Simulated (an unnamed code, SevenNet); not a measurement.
For WO₃ (P4/nmm, No. 129; high-temperature phase), the machine-learned potential SevenNet-0 (trained on PBE and PBE+U data) gives:

- lattice constant a = 5.447 Å
- lattice parameter c = 3.897 Å

Question: What does LDA (plane waves, PAW; the unnamed code) give for the same quantities?

Answer: 
- lattice constant a: 5.286 Å (decreases by 3.0 %)
- lattice parameter c: 3.882 Å (falls by 0.4 %)

Changes are worked out from the printed values.

Unless a cell is named, each level is at its own relaxed cell (SevenNet-0 14.45, LDA 13.56 Å³/atom).

Levels without +SOC leave out spin–orbit coupling, which shifts energies and cells of such heavy elements.

The unnamed code's density-functional and Hartree–Fock values are scalar-relativistic unless marked +SOC, with PAW data made under PBE.
